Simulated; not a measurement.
**Cu, response to strain**

Start from Cu in the fcc (Cu type) structure (space group Fm-3m, No. 225; a = 3.5768 Å; relaxed with 0.1 eV smearing).

Strains are applied to the cell and any free atomic positions relax.

Calculations: r2SCAN (PAW, scalar-relativistic without spin-orbit coupling).

Candidates:
(a) isotropic strain −1.00 %
(b) isotropic strain −0.50 %
(c) isotropic strain −3.00 %
(d) isotropic strain −2.50 %

Notes on the quantities. energy relative to the base: free energy F.

Question: Order them by energy relative to the base, highest first.

Answer: (c) isotropic strain −3.00 % (+53 meV/atom), (d) isotropic strain −2.50 % (+36 meV/atom), (a) isotropic strain −1.00 % (+5.4 meV/atom), (b) isotropic strain −0.50 % (+1.3 meV/atom)

Stability against distortions was not tested. The final runs are not spin-polarised.
